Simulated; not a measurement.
## Effect of biaxial strain +0.83 %, plane normal [111], relaxed out of plane on SnTe

Start from SnTe in the rock salt structure (space group Fm-3m, No. 225; a = 6.370 Å). Axes: x, y, z lie along the cube axes.

Perturbation: tensile biaxial strain of 0.83 % in the plane normal to [111], as in epitaxy on a mismatched substrate; the out-of-plane cell vector and the atoms relax.

Method: r2SCAN, PAW, 500 eV (no spin-orbit coupling). Γ-centred 13×13×13 mesh, Fermi–Dirac width 0.05 eV.

```csv
quantity,base,changed,shift
volume per atom,32.30 Å³,32.59 Å³,+0.283 Å³
space group,Fm-3m (No. 225),R-3m (No. 166),–
energy relative to the base (free energy F),0 meV/atom,+1.0 meV/atom,+1.0 meV/atom
"pressure (mean of the normal stresses, compression positive)",0.0 GPa,-0.4 GPa,-0.4 GPa
band gap,0.13 eV,zero,–
out-of-plane strain (rough),–,-0.78 %,–
mean in-plane stress (compression positive) (rough),–,-0.6 GPa,–
```

Without a gap, meshes like the base's 13×13×13 leave anisotropic stresses uncertain by several tenths of a GPa, and small strain energies with them. Spin-orbit coupling, missing from the scalar runs, can matter with Te. Stability against distortions was not tested. All final runs are without spin polarisation. Gaps under 0.05 eV, about the width of the smearing, are given as zero. The zero or small gap of SnTe can change with the level of theory.
